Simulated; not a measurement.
Consider this model of amorphous Ta18O18N18. The frame is taken from the quench, at a set temperature of 300 K (mean kinetic temperature of the stretch 328 K), run with the CHGNet potential and a short-range wall. O and N atoms were pushed apart under 1.9 Å during the dynamics, to hinder bonds among them. The volume is set by the preparation, not predicted. It is a model cell: composition and starting density were chosen by hand, and all elements were melted together. The stretch lasted under a few ps.

```yaml
crystal:
  lattice:
    - [8.99145, 0.00000, 0.00000]
    - [0.00000, 8.99145, 0.00000]
    - [0.00000, 0.00000, 8.99145]
  atoms:
    - { symbol: Ta, position: [0.80579, 0.88916, 0.65463] }
    - { symbol: Ta, position: [0.95166, 0.99748, 0.93547] }
    - { symbol: Ta, position: [0.43544, 0.69266, 0.23494] }
    - { symbol: Ta, position: [0.91787, 0.27221, 0.54908] }
    - { symbol: Ta, position: [0.46537, 0.36283, 0.01143] }
    - { symbol: Ta, position: [0.24164, 0.84594, 0.48654] }
    - { symbol: Ta, position: [0.60585, 0.25196, 0.63332] }
    - { symbol: Ta, position: [0.84363, 0.39832, 0.94377] }
    - { symbol: Ta, position: [0.55608, 0.01402, 0.99417] }
    - { symbol: Ta, position: [0.32391, 0.11852, 0.77214] }
    - { symbol: Ta, position: [0.33255, 0.10053, 0.33111] }
    - { symbol: Ta, position: [0.23040, 0.46177, 0.71845] }
    - { symbol: Ta, position: [0.15372, 0.47439, 0.24947] }
    - { symbol: Ta, position: [0.91176, 0.97338, 0.28836] }
    - { symbol: Ta, position: [0.37828, 0.73007, 0.86209] }
    - { symbol: Ta, position: [0.98712, 0.68056, 0.95147] }
    - { symbol: Ta, position: [0.67401, 0.22946, 0.27371] }
    - { symbol: Ta, position: [0.77682, 0.60034, 0.45957] }
    - { symbol: O, position: [0.51077, 0.19618, 0.41027] }
    - { symbol: O, position: [0.40071, 0.33491, 0.63150] }
    - { symbol: O, position: [0.64757, 0.04475, 0.60536] }
    - { symbol: O, position: [0.18649, 0.27196, 0.29140] }
    - { symbol: O, position: [0.78516, 0.60572, 0.93623] }
    - { symbol: O, position: [0.62443, 0.61740, 0.29549] }
    - { symbol: O, position: [0.26932, 0.33223, 0.89701] }
    - { symbol: O, position: [0.21194, 0.71069, 0.98198] }
    - { symbol: O, position: [0.74543, 0.97466, 0.86754] }
    - { symbol: O, position: [0.93940, 0.07234, 0.63068] }
    - { symbol: O, position: [0.03714, 0.52141, 0.80153] }
    - { symbol: O, position: [0.92712, 0.19862, 0.99097] }
    - { symbol: O, position: [0.16049, 0.03447, 0.88451] }
    - { symbol: O, position: [0.46779, 0.52570, 0.85778] }
    - { symbol: O, position: [0.24305, 0.65716, 0.33274] }
    - { symbol: O, position: [0.11711, 0.33842, 0.58567] }
    - { symbol: O, position: [0.70841, 0.69103, 0.64730] }
    - { symbol: O, position: [0.97165, 0.52873, 0.41818] }
    - { symbol: N, position: [0.40451, 0.88021, 0.34654] }
    - { symbol: N, position: [0.80315, 0.33268, 0.73487] }
    - { symbol: N, position: [0.00366, 0.49012, 0.10004] }
    - { symbol: N, position: [0.31308, 0.05365, 0.56382] }
    - { symbol: N, position: [0.52272, 0.18999, 0.84528] }
    - { symbol: N, position: [0.82528, 0.82839, 0.41872] }
    - { symbol: N, position: [0.43859, 0.93104, 0.80444] }
    - { symbol: N, position: [0.67461, 0.36210, 0.08674] }
    - { symbol: N, position: [0.69715, 0.04073, 0.18685] }
    - { symbol: N, position: [0.42270, 0.14818, 0.11534] }
    - { symbol: N, position: [0.35341, 0.48651, 0.14898] }
    - { symbol: N, position: [0.87736, 0.19272, 0.35058] }
    - { symbol: N, position: [0.12639, 0.96477, 0.35485] }
    - { symbol: N, position: [0.48029, 0.80612, 0.05339] }
    - { symbol: N, position: [0.71469, 0.38488, 0.48177] }
    - { symbol: N, position: [0.97562, 0.82378, 0.77844] }
    - { symbol: N, position: [0.27401, 0.67720, 0.66212] }
    - { symbol: N, position: [0.95186, 0.85637, 0.09860] }
```

Level of theory: PBE, scalar-relativistic without spin-orbit coupling (plane waves to 420 eV, PAW). Sampling: the zone centre alone; Fermi-Dirac width 0.02 eV; no spin polarisation.

**Question.** What static pressure (without the ions' kinetic part) does the frame have on this sampling and cutoff?

**Answer.** -0.44 GPa

**Question.** Which atoms bear the largest forces, and how large is the r.m.s. force component?

**Answer.** Ta3 (3.44 eV/Å along [0.74, 0.06, -0.67]), Ta2 (2.56 eV/Å along [0.75, 0.58, -0.31]), O33 (2.50 eV/Å along [-0.65, 0.18, 0.74]), Ta7 (2.18 eV/Å along [-0.81, -0.29, 0.51]), O25 (2.13 eV/Å along [-0.52, -0.29, -0.81]), Ta10 (2.03 eV/Å along [-0.61, -0.63, -0.48]), N45 (1.89 eV/Å along [0.51, -0.67, -0.53]), Ta17 (1.86 eV/Å along [0.59, 0.50, -0.63]). The r.m.s. component is 0.79 eV/Å.
